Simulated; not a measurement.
We consider spinel HgCr₂O₄, described by PBE-D3(BJ) (PAW).

Settings: plane-wave cutoff 520 eV, 8×8×8 k mesh, Fermi–Dirac smearing 0.01 eV, spin-polarised with parallel moments, scalar-relativistic PAW data made under PBE.

Energies at three volumes about the minimum:

```
V (Å³/atom)  E − E_lowest (meV/atom)
-----------  -----------------------
11.579                          2.57
11.815                          0.00
12.052                          2.35
```

### Question
Fit a parabola by hand: where is the minimum, and what is the bulk modulus?

### Answer
Slopes: (0.00 − 2.57)/(11.815 − 11.579) = -10.890 and (2.35 − 0.00)/(12.052 − 11.815) = 9.916 meV/Å³. Curvature E″ = 2 × (9.916 − (-10.890))/(12.052 − 11.579) = 87.975 meV/Å⁶. From the middle of the first interval, the slope vanishes at V0 = 11.6970 − (-10.890)/87.975 = 11.821 Å³/atom. B = V0 E″ = 11.821 × 87.975 meV/Å³ × 0.1602 GPa per meV/Å³ = 167 GPa. The full Birch–Murnaghan fit to all volumes gives V0 = 11.816 Å³/atom and B0 = 167 GPa.

Note: the magnetic order was assumed, not searched for or taken from measurement; functionals without U or exact exchange can leave correlated insulators metallic, so the missing gap need not be real.
